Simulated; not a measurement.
Unnamed-code run on TiS2 (P-3m1, 3 atoms in the cell): self-consistent single point.

Method: PBE (plane waves, PAW; the unnamed code).

```
CELL_PARAMETERS angstrom
      1.67891    -2.90796     0.00000
      1.67891     2.90796     0.00000
      0.00000     0.00000     5.61279
ATOMIC_POSITIONS crystal
  Ti 0.00000 0.00000 0.00000
  S  0.33333 0.66667 0.25000
  S  0.66667 0.33333 0.75000
```

Reference input (self-consistent single point, DFT, PBE, plane waves, default PAW files): basis.ecutwfc = 420 eV; kpoints.mp_grid.grid = 15 15 8; hamiltonian.xc = pbe; hamiltonian.pseudopotentials = {kind: paw} (the program's default PAW files); scf.occupations.method = cold; scf.occupations.width = 0.1 eV. This run's input differs from it in these lines:

Unnamed-code input:
```diff
@@ -13,3 +13,3 @@
 kpoints:
-  mp_grid: { grid: [15, 15, 8] }
+  mp_grid: { grid: [11, 11, 6] }
 hamiltonian:
```

Log, with long lists cut:

```
SCF iter   1: F=—  HF=-4307.621322 eV  |F-HF|=—  |Δ(HF+E_count)|=         —  Δρ=3.55e-3  dr2=1.22e-2  ethr=1.77e-3  ⟨swp⟩=5.0  Hψ=7288  notcnv=0
all-band conjugate gradients solve this SCF's bands
preconditioner: auto → Kerker (q_TF=auto, 2.378 Å⁻¹)
SCF iter   2: F=—  HF=-4307.619708 eV  |F-HF|=—  |Δ(HF+E_count)|=   1.61e-3  S|Δr|=    0.00e0  Δρ=1.71e-3  dr2=3.04e-3  ethr=5.08e-5  ⟨swp⟩=1.0  Hψ=2016  notcnv=0
SCF iter   3: F=—  HF=-4307.619653 eV  |F-HF|=—  |Δ(HF+E_count)|=   5.54e-5  S|Δr|=    0.00e0  Δρ=2.21e-4  dr2=9.01e-5  ethr=1.26e-5  ⟨swp⟩=1.8  Hψ=1441  notcnv=0
SCF iter   4: F=—  HF=-4307.619669 eV  |F-HF|=—  |Δ(HF+E_count)|=   1.66e-5  S|Δr|=    0.00e0  Δρ=8.25e-5  dr2=5.79e-6  ethr=3.76e-7  ⟨swp⟩=2.2  Hψ=1792  notcnv=0
SCF iter   5: F=—  HF=-4307.619670 eV  |F-HF|=—  |Δ(HF+E_count)|=   8.42e-7  S|Δr|=    0.00e0  Δρ=2.23e-5  dr2=6.83e-7  ethr=2.41e-8  ⟨swp⟩=2.0  Hψ=1813  notcnv=0
SCF iter   6: F=-4307.619671 eV  HF=-4307.619671 eV  |F-HF|=1.22e-8  |Δ(HF+E_count)|=   2.58e-7  S|Δr|=    0.00e0  Δρ=5.88e-6  dr2=3.64e-8  ethr=4.17e-10  ⟨swp⟩=5.4  Hψ=4940  notcnv=0
SCF 1 converged in 6 iterations: F = -4307.619671 eV  dr2 = 3.64e-8
Stability not checked (fill_not_monotonic)
Free energy (F): -4307.619671 eV
Internal energy: -4307.618775 eV  (E = F + TS)
E sigma→0 (E₀):  -4307.619372 eV
Entropy (-TS):   -0.000895 eV (-0.298 meV/atom)
Fermi energy:    8.448152 eV
--- Forces (eV/Å), atoms counted from 1 ---
  atom   1  Ti    -0.00000000     0.00000000     0.00000000
  atom   2  S     -0.00000000    -0.00000000     0.39726483
  atom   3  S     -0.00000000     0.00000000    -0.39726483
--- Stress (GPa, compression-positive) ---
        5.093627       0.000000       0.000000
        0.000000       5.093627       0.000000
        0.000000      -0.000000       5.910074
  P = ⅓ Tr σ = 5.3658 GPa (53.658 kbar)
  The stress holds the Pulay correction. Without it, at fixed plane waves, as pw.x and ABINIT print it: P = 5.3559 GPa
```

The run converged in 6 iterations. Against the reference run the free energy hardly moves (within 1 meV/atom), the pressure moves little (5.40 to 5.37 GPa) and the largest force goes from 0.386 to 0.397 eV/Å.

The starting cell has typed, rounded lattice constants, without a prior relaxation at this level. Its lattice was rescaled by a random factor within 2.5 % of one. Spin polarisation is off, so a magnetic state, if there is one, cannot be reached. With a pressure of about 5 GPa the cell is away from its equilibrium volume at this level. The unnamed code's pressure includes its estimate of the finite-basis (Pulay) stress.
